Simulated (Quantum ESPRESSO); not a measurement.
Input and output of a self-consistent single point for LiBeSb (P1, 6 atoms in the cell) (Quantum ESPRESSO).

Method of the run: LDA (PZ), GBRV 1.5 ultrasoft (LDA) pseudopotentials (plane waves; Quantum ESPRESSO 7.5).

The change in words: atoms moved at random. Reference geometry:
```xyz
6
Lattice="4.1724 0.0000 0.0000 -2.0862 3.6134 0.0000 0.0000 0.0000 6.7808" Properties=species:S:1:pos:R:3 pbc="T T T"
Li     0.0000     0.0000     4.4251
Li     0.0000     0.0000     1.0347
Be     2.0862     1.2045     3.4394
Be     0.0000     2.4090     0.0490
Sb     2.0862     1.2045     6.0361
Sb     0.0000     2.4090     2.6457
```

Reference input (self-consistent single point, DFT, LDA (PZ), plane waves, GBRV 1.5 ultrasoft (LDA) pseudopotentials): ecutwfc = 40 Ry; ecutrho = 200 Ry; occupations = smearing; smearing = fermi-dirac; degauss = 0.0036749 Ry; potentials = {Li: li_lda_v1.4.uspp.F.UPF, Be: be_lda_v1.4.uspp.F.UPF, Sb: sb_lda_v1.4.uspp.F.UPF}; K_POINTS = automatic 9 9 5 0 0 0; conv_thr = 1e-09 Ry; mixing_beta = 0.3. This run's input differs from it in these lines:

```diff
@@ -27,12 +27,12 @@
 CELL_PARAMETERS angstrom
-   4.17242978     0.00000000     0.00000000
-  -2.08621489     3.61343019     0.00000000
+   4.17243000     0.00000000     0.00000000
+  -2.08621500     3.61343000     0.00000000
    0.00000000     0.00000000     6.78079000
 ATOMIC_POSITIONS crystal
-Li    0.00000000    0.00000000    0.65260000
-Li    0.00000000    0.00000000    0.15260000
-Be    0.66666667    0.33333333    0.50723000
-Be    0.33333333    0.66666667    0.00723000
-Sb    0.66666667    0.33333333    0.89018000
-Sb    0.33333333    0.66666667    0.39018000
+Li    0.00196000   -0.00103900    0.64080800
+Li    0.01935100    0.01371700    0.14945600
+Be    0.64762100    0.33287200    0.51681100
+Be    0.33801700    0.68044600    0.01495900
+Sb    0.68550900    0.33816500    0.89080700
+Sb    0.30754300    0.63583900    0.38717800
 K_POINTS automatic
```

The program printed (abridged):

```
     Self-consistent Calculation

     iteration #  1     ecut=    40.00 Ry     beta= 0.30

     total energy              =    -453.74016488 Ry
     estimated scf accuracy    <       2.83494151 Ry

     iteration #  2     ecut=    40.00 Ry     beta= 0.30

     total energy              =    -453.75860761 Ry
     estimated scf accuracy    <       0.40756437 Ry

     iteration #  3     ecut=    40.00 Ry     beta= 0.30

     total energy              =    -453.82791478 Ry
     estimated scf accuracy    <       0.03618937 Ry

   [... 7 blocks of this kind left out ...]

     iteration # 11     ecut=    40.00 Ry     beta= 0.30

     total energy              =    -453.83414632 Ry
     estimated scf accuracy    <          1.1E-09 Ry

     iteration # 12     ecut=    40.00 Ry     beta= 0.30
     End of self-consistent calculation

     Number of k-points >= 100: set verbosity='high' to print the bands.

     the Fermi energy is     8.5066 ev

!    total energy              =    -453.83414632 Ry
     estimated scf accuracy    <          2.8E-10 Ry
     smearing contrib. (-TS)   =      -0.00000012 Ry
     internal energy E=F+TS    =    -453.83414620 Ry

     convergence has been achieved in  12 iterations

     Forces acting on atoms (cartesian axes, Ry/au):

     atom    1 type  1   force =    -0.00436012   -0.00241029    0.00453425
     atom    2 type  1   force =    -0.00299238   -0.00384142   -0.00135798
     atom    3 type  2   force =     0.01422714   -0.01185413   -0.01042801
     atom    4 type  2   force =     0.01244181   -0.00817506   -0.00988153
   [... lines left out ...]

     Total force =     0.043052     Total SCF correction =     0.000024

          total   stress  (Ry/bohr**3)                   (kbar)     P=      -34.74
  -0.00024468  -0.00000040  -0.00000253          -35.99       -0.06       -0.37
  -0.00000040  -0.00022791  -0.00000995           -0.06      -33.53       -1.46
  -0.00000253  -0.00000995  -0.00023593           -0.37       -1.46      -34.71

   JOB DONE.
```

The run converged in 12 iterations. Against the reference run the free energy goes up by 16.1 meV/atom, the pressure goes from -3.78 to -3.47 GPa, the largest force goes from 0.011 to 0.696 eV/Å and the gap on the mesh goes from 0.977 to 0.941 eV.

The starting cell comes from a database of computed structures (which also holds hypothetical and non-ambient phases and stackings), without a prior relaxation at this level. For this run, on top of that: atoms moved at random. Spin-orbit coupling is off. With a pressure of about -3 GPa the cell is away from its equilibrium volume at this level.

Cost on one core of a shared machine: roughly 3 min.
